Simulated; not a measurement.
# Energy of GeS (space group No. 216) less that of GeS (space group No. 62), by level of theory

The No. 216 cell is a hypothetical zincblende structure; No. 62 is the layered orthorhombic phase that GeS forms. No measured value is used here.

```json
[
 {"level (code)": "PBE", "value (meV/atom)": "304"},
 {"level (code)": "PBEsol", "value (meV/atom)": "391"},
 {"level (code)": "PBE-D3(BJ)", "value (meV/atom)": "384"}
]
```

Each level is taken at its own relaxed cell. With PBE-D3(BJ), an interatomic distance in the relaxed geometry lies near a switch of the dispersion term, which can move the cell. The program's density-functional and Hartree–Fock values are scalar-relativistic unless marked +SOC, with PAW data made under PBE.

The program is a code for electronic structure.
